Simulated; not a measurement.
# Ru on a Co site (surface) in a 3x3 cell of the 1x1 (0001) surface of hcp Co, ferromagnetic

These are PBE (plane waves to 420 eV, PAW) values and carry that method's errors.

Set-up: 36 atoms, 6.0 Å thick at the start (thin: gaps and levels are the slab's own); mesh 5x5x1; 0.1 eV smearing; dipole correction on; 9 atoms held, the rest relaxed; start symmetry kept, larger cells not searched; spin-polarised, no spin-orbit, no U.

| Quantity | Result |
|---|---|
| formation energy against hcp Co, ferromagnetic, hcp Ru | 0.63 eV |
| work function of the top face | 5.02 eV |
| change of the work function | 0.054 eV |
| change of the step from the bottom to the top vacuum level, against the clean slab | 0.054 eV |
| energy released by relaxation | 0.095 eV |
| magnetic moment of the cell | 59.94 μB |
| largest move of an atom (the Ru, outwards) | 0.10 Å |
